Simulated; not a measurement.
The reference is ZrN in the rock salt structure (space group Fm-3m, No. 225; a = 4.586 Å).

The change: every Zr is replaced by Y; the structure is relaxed again.

Levels (PAW, earlier PAW set): r2SCAN (500 eV, no SOC); HSE06+SOC (420 eV, spin-orbit coupling included).

The geometry is relaxed with r2SCAN.

```
Item                                       Result
----------------------------  -------------------
r2SCAN band gap                           0.58 eV
r2SCAN valence-band top at Γ  0.00, 0.00, 0.00 eV
```

Q: How does going to HSE06+SOC change the band gap and valence-band top at Γ?

A: The band gap increases by 0.49 eV, from 0.58 eV to 1.07 eV; the valence-band top at Γ (three highest Kramers pairs, from the VBM) changes from 0.00, 0.00, 0.00 eV to 0.00, 0.00, -0.07 eV. The threefold valence maximum splits by Δso ≈ 0.07 eV.

Single points use the geometry relaxed with r2SCAN. HSE06 was sampled on its mesh, a few special points and the semilocal edge points, so its gap is an upper bound. Differences between runs with and without spin-orbit coupling are approximate. No phonon test of stability was made. The runs without spin-orbit coupling are not spin-polarised. An odd electron count without spin: ZrN.
